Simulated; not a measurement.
The parent structure is BaTe in the rock salt structure (space group Fm-3m, No. 225; a = 6.9414 Å).

Modification: cell and atoms relaxed at a pressure of 7.5 GPa.

Levels (PAW): PBEsol (420 eV, scalar-relativistic without spin-orbit coupling); HSE06+SOC (420 eV, spin-orbit coupling included).

The geometry is relaxed with PBEsol.

| Property | Result |
|---|---|
| PBEsol band gap | 1.04 eV |
| PBEsol valence-band top at Γ | 0.00, 0.00, 0.00 eV |

What does HSE06+SOC give at this geometry for the band gap and valence-band top at Γ?

The band gap goes up by 0.42 eV, from 1.04 eV to 1.46 eV; the valence-band top at Γ (three highest Kramers pairs, from the VBM) changes from 0.00, 0.00, 0.00 eV to 0.00, 0.00, -1.00 eV. The threefold valence maximum splits by Δso ≈ 1.00 eV.

Single points use the geometry relaxed with PBEsol. HSE06 gaps are upper bounds (no full band path). Differences between runs with and without spin-orbit coupling are approximate. Spin-orbit coupling, missing from the scalar runs, can matter with Te. Load acts through the strain it causes; cell and atoms are relaxed under it. No phonon test of stability was made. No other phases were tried under pressure.
